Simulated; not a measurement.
Cu (model structure, from the diamond type, Fd-3m, No. 227): cohesive energy by level of theory

No measured value is used here.

| level (code) | value (eV/atom) | cell (Å³/atom) |
|---|---|---|
| LDA | 3.32 | 17.06 |
| PBE | 2.48 | 19.17 |
| PBEsol | 2.88 | 17.90 |
| r²SCAN | (withheld) | 18.09 |

Problem. Some entries are withheld; supply them.

Solution. 
- r²SCAN, value (eV/atom): 2.77

LDA, PBE, PBEsol, r²SCAN: the run has no spin polarisation, so it can have missed a magnetic state. Each level is taken at its own relaxed cell. Cutoffs differ between the levels. The program's density-functional and Hartree–Fock values are scalar-relativistic unless marked +SOC, with PAW data made under PBE.

A model structure was made by putting elements into a prototype or built by hand; it is no filed structure, need not be a known phase, and can be a saddle point held by its symmetry.
